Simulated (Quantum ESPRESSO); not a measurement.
## Short convergence ladders for Sc (P-3m1, 2 atoms in the cell)

```xyz
2
Lattice="1.6600 -2.8751 0.0000 1.6600 2.8751 0.0000 0.0000 0.0000 5.2858" Properties=species:S:1:pos:R:3 pbc="T T T"
Sc     1.6600     0.9584     1.3715
Sc     1.6600    -0.9584     3.9644
```

Base method: PBE, GBRV 1.5 ultrasoft (PBE) pseudopotentials (plane waves; Quantum ESPRESSO).

Base settings: ecutwfc = 50 Ry; ecutrho = 400 Ry; occupations = smearing; smearing = fermi-dirac; degauss = 0.0073499 Ry; potentials = {Sc: sc_pbe_v1.uspp.F.UPF}; K_POINTS = automatic 5 5 3 0 0 0; conv_thr = 1e-10 Ry; mixing_beta = 0.7.

The count of work is k-points × plane waves × bands × iterations; it is no time. Core times come from one kind of shared machine, to one figure; runs under 30 s give none.

**The k-point mesh at a smearing width of 0.02 eV**

In this ladder: degauss = 0.00147 Ry.

Only quantities that move along the ladder and can be compared are tabulated.

| K_POINTS | free energy less the last step's (meV/atom) | pressure (GPa) | largest difference of a force vector from the last step's (eV/Å) | count of work / last | core time / last (rough) |
|---|---|---|---|---|---|
| automatic 4 4 2 0 0 0 | -10.70 | -0.80 | 0.019 | 0.0089 | – |
| automatic 5 5 3 0 0 0 | 22.29 | -0.64 | 0.027 | 0.013 | – |
| automatic 6 6 3 0 0 0 | 6.61 | -1.39 | 0.013 | 0.015 | – |
| automatic 7 7 4 0 0 0 | -5.38 | -1.40 | 0.002 | 0.025 | – |
| automatic 9 9 5 0 0 0 | 0.12 | -1.16 | 0.005 | 0.049 | – |
| automatic 10 10 6 0 0 0 | 1.06 | -1.21 | 0.003 | 0.065 | – |
| automatic 12 12 7 0 0 0 | -0.40 | -1.21 | 0.002 | 0.11 | 0.1 |
| automatic 18 18 10 0 0 0 | 0.19 | -1.20 | 0.001 | 0.27 | 0.3 |
| automatic 27 27 15 0 0 0 | 0.00 | -1.20 | 0.000 | 1.0 | 1 |

Coarsest K_POINTS that holds the forces within 0.01 eV/Å of the last step, with all finer ones: automatic 7 7 4 0 0 0, at 0.025 of the last step's count of work; the step before is off by 0.013 eV/Å.

Coarsest K_POINTS that holds the free energy within 0.5 meV/atom of the last step, with all finer ones: automatic 12 12 7 0 0 0, at 0.11 of the last step's count of work and about 0.1 of the last step's time; the step before is off by 1.1 meV/atom.

Coarsest K_POINTS that holds the pressure within 0.5 GPa of the last step, with all finer ones: automatic 6 6 3 0 0 0, at 0.015 of the last step's count of work; the step before is off by 0.56 GPa.

**The width of Fermi-Dirac smearing**

In this ladder: K_POINTS = automatic 8 8 5 0 0 0.

Narrow widths need finer meshes than wide ones, so the last steps can hold mesh noise.

Only quantities that move along the ladder and can be compared are tabulated; pressure and forces are left out, as mesh noise rules them at narrow widths.

| degauss | free energy less the last step's (meV/atom) | energy extrapolated to zero width less the last step's (meV/atom) |
|---|---|---|
| 0.073499 Ry | -2162.23 | -409.46 |
| 0.036749 Ry | -646.57 | -64.03 |
| 0.02205 Ry | -250.16 | -25.66 |
| 0.0147 Ry | -116.29 | -14.33 |
| 0.0073499 Ry | -26.67 | -3.11 |
| 0.0036749 Ry | 0.00 | 0.00 |

Widest degauss that holds the energy extrapolated to zero width within 2 meV/atom: not settled: the last two steps still differ by 3.1 meV/atom, over half the tolerance, so the ladder does not show it.

Widest degauss that holds the free energy within 5 meV/atom: not settled: the last two steps still differ by 27 meV/atom, over half the tolerance, so the ladder does not show it.

The extrapolation to zero width removes most of the smearing's effect on the energy.

**The width of cold smearing**

In this ladder: smearing = marzari-vanderbilt; K_POINTS = automatic 8 8 5 0 0 0.

Narrow widths need finer meshes than wide ones, so the last steps can hold mesh noise.

Only quantities that move along the ladder and can be compared are tabulated; pressure and forces are left out, as mesh noise rules them at narrow widths.

```csv
degauss,free energy less the last step's (meV/atom)
0.073499 Ry,-74.05
0.036749 Ry,-16.01
0.02205 Ry,-6.02
0.0147 Ry,-3.41
0.0073499 Ry,-0.97
0.0036749 Ry,0.00
```

Widest degauss that holds the free energy within 2 meV/atom of the last step, with all finer ones: 0.0073499 Ry; the step before is off by 3.4 meV/atom.

On the base run: the starting cell has typed, rounded lattice constants, without a prior relaxation at this level. Its lattice was rescaled by up to half a per cent. One atom was moved a little off its site on purpose. Without a gap this mesh is coarse (it stands for a supercell whose shortest vector is 16 Å).

Left out of this page: 4 runs of the series outside the window shown, repeating another row's setting, or not comparable.
